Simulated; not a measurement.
Consider interstitial H in LaNbO4 (I4_1/a), charge state +1. These are PBE, PAW (plane waves to 420 eV) values and carry that method's errors.

Cell of 96 host sites held at the relaxed PBE lattice; the Γ point alone; Fermi-Dirac width 0.01 eV, spin-restricted; finite-size errors left in. Static, classical nuclei. Spin-orbit coupling is left out. The charge state is imposed; whether it is stable for some Fermi level was not computed. Sites that were not tried may lie lower.

Barriers: single points on a 2×2×2 k-point mesh shifted by half a step at the bands' geometries.

The step: several atoms move together, H the farthest. Atoms about the jump, Cartesian Å from the middle of the jump, before and after:

```
atom     x0     y0     z0     x1     y1     z1
----  -----  -----  -----  -----  -----  -----
H1     0.36   0.15  -0.99  -0.36  -0.15   0.99
O2    -0.14   0.86  -1.48  -0.07   1.08  -1.38
O3     0.42   0.69   1.65   0.38   0.40   1.35
Nb4    1.86  -0.21   0.82   2.03  -0.40   0.37
La5   -0.98   2.50   0.63  -0.93   2.55   0.56
O6     0.97  -1.41  -0.32   0.91  -1.66  -0.43
Nb7   -1.10  -0.49  -2.69  -0.93  -0.25  -2.37
O8     2.58   1.06  -0.33   2.69   1.14  -0.43
O9    -2.83   1.13  -0.37  -2.80   1.13  -0.38
O10   -1.79  -1.61  -1.40  -1.78  -1.56  -1.33
```

Q: Where do these atoms stand at the saddle point, and how high is it?

A: 
```tsv
atom	x	y	z
H1	0.10	0.61	-0.11
O2	-0.07	0.95	-1.27
O3	0.43	0.50	1.07
Nb4	2.02	-0.42	0.39
La5	-1.00	2.62	0.64
O6	0.98	-1.75	-0.44
Nb7	-0.96	-0.32	-2.42
O8	2.78	1.05	-0.50
O9	-2.78	1.13	-0.36
O10	-1.78	-1.59	-1.36
```
It lies 0.43 eV above the start and 0.38 eV above the end. The saddle point's order was not checked.
